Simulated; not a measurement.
Starting geometry of a relaxation of a model of amorphous Si31O62 on 4H silicon carbide (0001), as a relaxation without the moments of this run left it. It is a model cell: composition and starting density were chosen by hand.

```
CELL_PARAMETERS angstrom
      9.28226     0.00000     0.00000
      0.00000    10.71824     0.00000
      0.00000     0.00000    26.60321
ATOMIC_POSITIONS crystal
  C  0.99348 0.16695 0.01089
  C  0.16276 0.42118 0.00680
  C  0.99512 0.66760 0.01512
  C  0.15755 0.91424 0.00566
  C  0.33627 0.16908 0.00386
  C  0.49568 0.42147 0.01350
  C  0.33034 0.66867 0.01534
  C  0.51066 0.91004 0.00854
  C  0.66418 0.16716 0.01601
  C  0.82421 0.41707 0.00850
  C  0.66347 0.67949 0.01013
  C  0.81767 0.91034 0.00851
  C  0.99364 0.00018 0.10145
  C  0.16560 0.25251 0.10093
  C  0.99543 0.49948 0.10363
  C  0.16265 0.75301 0.10466
  C  0.33059 0.00103 0.09885
  C  0.49684 0.25245 0.10389
  C  0.32820 0.50111 0.10495
  C  0.49688 0.75211 0.10712
  C  0.66345 0.00124 0.10647
  C  0.83050 0.25338 0.10487
  C  0.66357 0.50450 0.10306
  C  0.82960 0.75188 0.10719
  C  0.16392 0.08476 0.19662
  C  0.99816 0.33433 0.19922
  C  0.16298 0.58523 0.19932
  C  0.99634 0.83638 0.19933
  C  0.49579 0.08545 0.19871
  C  0.33051 0.33428 0.19909
  C  0.49722 0.58531 0.20007
  C  0.33026 0.83725 0.19907
  C  0.83065 0.08592 0.19941
  C  0.66336 0.33612 0.19959
  C  0.83019 0.58461 0.19973
  C  0.66422 0.83592 0.20058
  C  0.99817 0.00335 0.29325
  C  0.16465 0.25037 0.29330
  C  0.99580 0.50118 0.29397
  C  0.16337 0.75288 0.29266
  C  0.32994 0.00430 0.29431
  C  0.49816 0.25092 0.29530
  C  0.33173 0.50072 0.29449
  C  0.49829 0.75420 0.29409
  C  0.66358 0.00311 0.29411
  C  0.82956 0.25162 0.29548
  C  0.66503 0.50319 0.29540
  C  0.83131 0.75194 0.29429
  C  0.00052 0.17108 0.38973
  C  0.16260 0.41882 0.38714
  C  0.00068 0.66807 0.38814
  C  0.16470 0.91801 0.38858
  C  0.32913 0.17307 0.39240
  C  0.50173 0.41744 0.39178
  C  0.33122 0.66960 0.38522
  C  0.49497 0.92382 0.39045
  C  0.66311 0.16409 0.39372
  C  0.82998 0.41838 0.39238
  C  0.66452 0.67226 0.39196
  C  0.83230 0.91941 0.38710
  Si 0.98840 0.00182 0.02684
  Si 0.16006 0.24879 0.02660
  Si 0.99420 0.50327 0.03045
  Si 0.16232 0.74698 0.03071
  Si 0.33639 0.99692 0.02431
  Si 0.50103 0.25558 0.02980
  Si 0.33190 0.50360 0.03136
  Si 0.49024 0.74758 0.03637
  Si 0.66355 0.00643 0.03549
  Si 0.83064 0.24856 0.03190
  Si 0.65861 0.50759 0.02883
  Si 0.83656 0.74757 0.03664
  Si 0.16273 0.08454 0.12296
  Si 0.99807 0.33382 0.12634
  Si 0.16218 0.58508 0.12650
  Si 0.99664 0.83632 0.12723
  Si 0.49531 0.08589 0.12590
  Si 0.32998 0.33489 0.12620
  Si 0.49590 0.58417 0.12756
  Si 0.32902 0.83656 0.12648
  Si 0.83085 0.08658 0.12711
  Si 0.66375 0.33683 0.12637
  Si 0.83007 0.58402 0.12748
  Si 0.66353 0.83531 0.12908
  Si 0.99775 0.00302 0.22140
  Si 0.16440 0.25010 0.22103
  Si 0.99661 0.50089 0.22173
  Si 0.16295 0.75306 0.22093
  Si 0.32941 0.00351 0.22173
  Si 0.49713 0.25153 0.22204
  Si 0.33040 0.50078 0.22111
  Si 0.49731 0.75339 0.22181
  Si 0.66342 0.00320 0.22207
  Si 0.83025 0.25204 0.22241
  Si 0.66396 0.50205 0.22260
  Si 0.83080 0.75182 0.22224
  Si 0.99842 0.16859 0.31788
  Si 0.16117 0.41616 0.31477
  Si 0.99850 0.66846 0.31615
  Si 0.16329 0.91965 0.31686
  Si 0.33002 0.17010 0.31854
  Si 0.50158 0.41660 0.31677
  Si 0.33075 0.67121 0.31370
  Si 0.49680 0.92160 0.31758
  Si 0.66389 0.16662 0.31944
  Si 0.83033 0.41775 0.31890
  Si 0.66419 0.67064 0.31814
  Si 0.83164 0.92030 0.31638
  Si 0.99798 0.00233 0.41578
  Si 0.16174 0.25705 0.41435
  Si 0.99910 0.50404 0.41116
  Si 0.16584 0.75217 0.40994
  Si 0.32502 0.00550 0.41218
  Si 0.49814 0.25057 0.41643
  Si 0.33164 0.50199 0.39385
  Si 0.49271 0.75744 0.41089
  Si 0.66885 0.99263 0.41498
  Si 0.83259 0.24758 0.41314
  Si 0.66612 0.50607 0.41513
  Si 0.83861 0.75532 0.40968
  Si 0.19862 0.93822 0.90150
  Si 0.23932 0.78487 0.75023
  Si 0.37127 0.74116 0.48793
  Si 0.34172 0.60232 0.83667
  Si 0.76135 0.83744 0.50930
  Si 0.82893 0.45090 0.90054
  Si 0.82035 0.06098 0.76562
  Si 0.66496 0.83023 0.97418
  Si 0.62161 0.48859 0.81608
  Si 0.31379 0.18426 0.89309
  Si 0.29637 0.06926 0.72698
  Si 0.52681 0.22480 0.53806
  Si 0.84997 0.23236 0.53471
  Si 0.65991 0.48655 0.70244
  Si 0.75946 0.70606 0.86637
  Si 0.20362 0.53851 0.60179
  Si 0.08054 0.39830 0.51086
  Si 0.49520 0.42448 0.61185
  Si 0.49992 0.74775 0.68338
  Si 0.89456 0.99145 0.59745
  Si 0.32851 0.79457 0.60075
  Si 0.22693 0.98553 0.61715
  Si 0.03243 0.25671 0.72523
  Si 0.48148 0.83755 0.87504
  Si 0.33475 0.00701 0.53464
  Si 0.76319 0.91678 0.69675
  Si 0.14817 0.42775 0.89405
  Si 0.01002 0.85459 0.81169
  Si 0.98054 0.43724 0.67857
  Si 0.59148 0.58663 0.52425
  Si 0.51932 0.06736 0.81010
  O  0.68956 0.24934 0.55696
  O  0.66046 0.43626 0.76010
  O  0.44749 0.48605 0.82247
  O  0.12006 0.89365 0.95208
  O  0.17665 0.17714 0.73712
  O  0.18120 0.08430 0.88680
  O  0.69106 0.09372 0.80596
  O  0.82354 0.50237 0.68183
  O  0.20024 0.74428 0.47202
  O  0.44654 0.10458 0.75533
  O  0.16799 0.44940 0.95309
  O  0.67066 0.63708 0.82157
  O  0.58618 0.87175 0.70183
  O  0.66482 0.50957 0.47806
  O  0.37327 0.84472 0.53898
  O  0.25284 0.93684 0.75282
  O  0.44754 0.14830 0.85488
  O  0.07068 0.52316 0.64026
  O  0.64913 0.72953 0.52916
  O  0.48573 0.75125 0.62156
  O  0.43482 0.30740 0.57848
  O  0.37194 0.18563 0.95022
  O  0.91905 0.11175 0.56170
  O  0.57862 0.62164 0.70158
  O  0.60291 0.50991 0.57667
  O  0.15530 0.28569 0.47709
  O  0.48496 0.07846 0.54765
  O  0.21034 0.68767 0.58943
  O  0.89164 0.19653 0.75117
  O  0.50572 0.91474 0.82291
  O  0.04836 0.40993 0.73596
  O  0.80125 0.39209 0.95480
  O  0.83717 0.22654 0.47441
  O  0.37367 0.91680 0.90963
  O  0.30320 0.05738 0.66482
  O  0.84768 0.88012 0.55917
  O  0.06707 0.76864 0.76364
  O  0.35189 0.49961 0.62995
  O  0.49698 0.25912 0.47933
  O  0.32119 0.68893 0.78703
  O  0.65040 0.81024 0.90098
  O  0.01635 0.50360 0.47299
  O  0.05384 0.96672 0.62312
  O  0.42471 0.69597 0.87508
  O  0.19233 0.46179 0.54973
  O  0.14003 0.85870 0.85311
  O  0.99036 0.28502 0.66464
  O  0.95267 0.34974 0.54799
  O  0.19587 0.55287 0.86219
  O  0.67840 0.95028 0.47734
  O  0.57876 0.38953 0.66392
  O  0.32349 0.75149 0.69691
  O  0.87330 0.79355 0.83959
  O  0.41690 0.60591 0.51249
  O  0.77768 0.00268 0.64279
  O  0.70363 0.41016 0.85980
  O  0.30488 0.01263 0.47495
  O  0.95578 0.99113 0.79435
  O  0.82572 0.60592 0.90458
  O  0.98124 0.40435 0.87725
  O  0.24957 0.31563 0.87332
  O  0.86642 0.76209 0.47118
```

Method: PBE, scalar-relativistic without spin-orbit coupling (plane waves to 420 eV, PAW). Sampling: a 2×1×1 Γ-centred mesh; Fermi-Dirac width 0.01 eV; collinear spin, started from moments on atoms (at the end a net moment of 2.0 μB, with unpaired spins of both signs, a broken-symmetry state; no other order was tried). The cell may change along c alone.

Neighbours within C-C 1.78 Å, C-Si 2.19 Å, C-O 1.70 Å, Si-Si 2.60 Å, Si-O 2.06 Å, O-O 1.58 Å count as bonded. Two cations that share two anions don't count as bonded, nor two that share one unless they lie closer than C-C 1.63 Å, C-Si 2.00 Å, Si-Si 2.38 Å.

Question: What does the relaxation do?

Answer: The energy falls by 2 meV/atom in 18 steps, and the largest force component goes from 0.31 to 0.025 eV/Å. The run converged. The volume changes by -0.0 %, to 2646.7 Å³. Stress components of up to 1.5 GPa stay. Mean coordination at one set of cut-offs (metal atoms count anions alone where O, N, F or Cl are present; crystal and film together): C 3.92 to 3.92, Si 4.03 to 4.03, O 2.03 to 2.03.

Question: Which 6 atoms move most, and how (Å, apart from the cell's own change and a common shift)?

Answer: 
```
atom      dx    dy     dz
-----  -----  ----  -----
Si115  -0.02  0.01   0.40
O205    0.02  0.07   0.18
Si146  -0.05  0.12   0.01
Si109   0.00  0.00  -0.13
C7      0.01  0.00  -0.11
C1      0.01  0.00  -0.09
```
